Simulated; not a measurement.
**BN (P6₃/mmc, No. 194, 4 atoms in the cell; start mp-7991; flat layers stacked with N over N and B over ring centres, not B over N as in ordinary hexagonal BN): properties by level of theory**

| level (code) | equilibrium lattice constant a (Å) | lattice parameter c (Å) |
|---|---|---|
| PBE | 2.512 | 8.984 |
| PBE-D3(BJ) | 2.506 | 7.098 |
| r²SCAN | 2.500 | 7.432 |
| HSE06 | 2.495 | 8.911 |

Caveats: the relaxation could not lower the start's symmetry, so the cell can be a saddle point above a distorted one (PBE, PBE-D3(BJ), r²SCAN, HSE06). The program's density-functional and Hartree–Fock values are scalar-relativistic unless marked +SOC, with PAW data made under PBE.

Computed values are for the static lattice. PBE and HSE06 lack long-range dispersion, so they barely bind the layers, and their c is only loosely determined.

A start named mp-… is a Materials Project structure, which need not be a measured phase.

The program is a quantum-chemistry and plane-wave code.
